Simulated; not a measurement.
Faces of bcc K in 1x1 cells, as slabs relaxed from ideal cuts; for each face the lowest of the symmetric, stoichiometric cuts and spin starts that were computed. The slabs keep the symmetry of their cuts; real faces may buckle, or reconstruct in larger cells. On relaxing, some slabs, most clearly (210), (211), (321) and (332), shifted their planes away from bcc stacking right through to the middle, so their relaxed γ and work functions are not those of faces on a bcc crystal. The slabs are thin, only a few atomic planes for some faces, and thickness was not converged, so the small differences between faces in γ and work function do not settle their order. The closest-packed face of bcc is not in the table, so its lowest γ need not be that of the most stable face. No spin-orbit coupling, no Hubbard U.

Computed with PBE (plane waves to 420 eV, PAW).

| face | cell area (Å²) | outermost plane spacing of the ideal cut (Å) | γ unrelaxed (J/m²) | γ relaxed (J/m²) | work function, top face (eV) |
|---|---|---|---|---|---|
| (100) | 27.88 | 2.64 | 0.11 | 0.11 | 2.22 |
| (111) | 48.29 | 1.52 | 0.13 | 0.13 | 2.22 |
| (210) | 62.34 | 1.18 | 0.12 | 0.12 | 2.30 |
| (211) | 34.14 | 2.16 | 0.12 | 0.11 | 2.30 |
| (310) | 44.08 | 1.67 | 0.12 | 0.12 | 2.26 |
| (321) | 52.16 | 1.41 | 0.13 | 0.12 | 2.33 |
| (332) | 65.38 | 1.13 | 0.13 | 0.13 | 2.29 |
